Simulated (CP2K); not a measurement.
Band structure of MnAs (P6_3/mmc, 4 atoms in the cell).

```xyz
4
Lattice="3.7200 0.0000 0.0000 -1.8600 3.2216 0.0000 0.0000 0.0000 5.7000" Properties=species:S:1:pos:R:3 pbc="T T T"
Mn     0.0000     0.0000     2.8500
Mn     0.0000     0.0000     0.0000
As     0.0000     2.1477     1.4250
As     1.8600     1.0739     4.2750
```
Moments meant for the start (each program seeds them in its own way; μB, in the order of the atoms Mn Mn As As): 3.5 3.5 0.0 0.0.

Level of theory: CP2K 2026.2 with PBE, GPW, DZVP-MOLOPT-SR-GTH basis, GTH-PBE potentials (GTH_POTENTIALS).

Settings: UKS = T; CUTOFF = 600 Ry; REL_CUTOFF = 40 Ry; SMEAR/METHOD = GAUSSIAN; SIGMA = 0.05 eV; KPOINTS/SCHEME = MONKHORST-PACK 5 5 3; XC_FUNCTIONAL = PBE; Mn/BASIS_SET = DZVP-MOLOPT-SR-GTH; Mn/POTENTIAL = GTH-PBE-q15; As/BASIS_SET = DZVP-MOLOPT-SR-GTH; As/POTENTIAL = GTH-PBE-q5; MULTIPLICITY = 9; METHOD = GPW; EPS_DEFAULT = 1e-10.

The starting cell has typed, rounded lattice constants, without a prior relaxation at this level. The magnetic order is the one reached from the typed start; others were not searched systematically. Values carry the incompleteness of an atom-centred basis.

Levels in eV from the Fermi level, bands 21 to 26 of the first spin channel:
```
point     21     22     23     24    25    26
-----  -----  -----  -----  -----  ----  ----
Γ      -0.86   0.56   0.56   1.53  2.73  2.73
M      -2.19  -2.07  -1.97  -0.83  0.85  3.03
K      -2.33  -2.01  -0.61  -0.61  0.07  0.07
A      -1.23  -1.23   1.96   1.96  1.96  1.96
L      -2.21  -2.21   0.36   0.36  1.16  1.16
H      -1.80  -1.80  -1.72  -1.72  2.63  2.63
```

Bands cross the Fermi level along this path, so the cell is metallic at this level.

Higher empty bands are left out: an atom-centred basis made for the valence describes them poorly.

The net moment of the cell came out as 7.12 μB.
